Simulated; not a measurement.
Start of a relaxation of (Zr,Si)O2 alloy cell Zr5O16Si3 (polar orthorhombic (Pca2_1) start), prepared with a machine-learned potential:

```yaml
crystal:
  lattice:
    - [5.29865, -0.05930, 0.06572]
    - [-0.11827, 9.53706, -0.29045]
    - [0.05719, -0.14229, 5.05336]
  atoms:
    - { symbol: Zr, position: [0.54773, 0.39504, 0.34127] }
    - { symbol: Si, position: [0.53778, 0.87672, 0.22939] }
    - { symbol: Zr, position: [0.98995, 0.38236, 0.82223] }
    - { symbol: Zr, position: [0.93863, 0.84587, 0.73033] }
    - { symbol: Zr, position: [0.47349, 0.12306, 0.79254] }
    - { symbol: Si, position: [0.41519, 0.61856, 0.81839] }
    - { symbol: Zr, position: [0.01384, 0.12027, 0.29392] }
    - { symbol: Si, position: [0.11378, 0.63555, 0.27068] }
    - { symbol: O, position: [0.90586, 0.49131, 0.18331] }
    - { symbol: O, position: [0.80187, 0.96750, 0.07636] }
    - { symbol: O, position: [0.65690, 0.51217, 0.69070] }
    - { symbol: O, position: [0.63540, 0.96728, 0.52937] }
    - { symbol: O, position: [0.12840, 0.02440, 0.63309] }
    - { symbol: O, position: [0.21308, 0.53723, 0.57264] }
    - { symbol: O, position: [0.33695, 0.99642, 0.11537] }
    - { symbol: O, position: [0.36064, 0.52682, 0.09267] }
    - { symbol: O, position: [0.29675, 0.26756, 0.55765] }
    - { symbol: O, position: [0.34240, 0.76223, 0.38981] }
    - { symbol: O, position: [0.20802, 0.25375, 0.04928] }
    - { symbol: O, position: [0.12732, 0.70456, 0.94387] }
    - { symbol: O, position: [0.71049, 0.24847, 0.05683] }
    - { symbol: O, position: [0.58840, 0.76070, 0.92735] }
    - { symbol: O, position: [0.78698, 0.24930, 0.55816] }
    - { symbol: O, position: [0.87015, 0.73287, 0.39679] }
```

These are PBE (plane waves to 420 eV, PAW) values and carry that method's errors. No spin–orbit coupling. Its k-point mesh 4×2×4, Fermi–Dirac width 0.01 eV.

Held fixed: nothing of the cell; free forces relaxed under 0.03 eV/Å.

What does it relax into, and how much energy is released?

The energy falls by 0.208 eV, and the end has space group P1.

```yaml
crystal:
  lattice:
    - [5.33752, -0.11526, 0.02105]
    - [-0.21881, 9.47403, -0.23390]
    - [0.01682, -0.11246, 5.05450]
  atoms:
    - { symbol: Zr, position: [0.55100, 0.40026, 0.36077] }
    - { symbol: Si, position: [0.53208, 0.88318, 0.22471] }
    - { symbol: Zr, position: [0.98172, 0.38735, 0.85242] }
    - { symbol: Zr, position: [0.93312, 0.84540, 0.75241] }
    - { symbol: Zr, position: [0.46659, 0.12061, 0.80325] }
    - { symbol: Si, position: [0.42083, 0.61584, 0.81708] }
    - { symbol: Zr, position: [0.00493, 0.11468, 0.31967] }
    - { symbol: Si, position: [0.12612, 0.63618, 0.27734] }
    - { symbol: O, position: [0.89820, 0.49947, 0.20092] }
    - { symbol: O, position: [0.77255, 0.98672, 0.04849] }
    - { symbol: O, position: [0.66815, 0.51932, 0.69956] }
    - { symbol: O, position: [0.65048, 0.97597, 0.51118] }
    - { symbol: O, position: [0.14323, 0.01082, 0.62559] }
    - { symbol: O, position: [0.22615, 0.53249, 0.56974] }
    - { symbol: O, position: [0.30979, 0.98594, 0.11091] }
    - { symbol: O, position: [0.34679, 0.51252, 0.07893] }
    - { symbol: O, position: [0.31459, 0.25447, 0.53317] }
    - { symbol: O, position: [0.38056, 0.75132, 0.38434] }
    - { symbol: O, position: [0.16226, 0.23238, 0.02315] }
    - { symbol: O, position: [0.13451, 0.70174, 0.94253] }
    - { symbol: O, position: [0.66946, 0.26904, 0.04567] }
    - { symbol: O, position: [0.59062, 0.76098, 0.93085] }
    - { symbol: O, position: [0.80660, 0.25769, 0.55629] }
    - { symbol: O, position: [0.90966, 0.74563, 0.40303] }
```
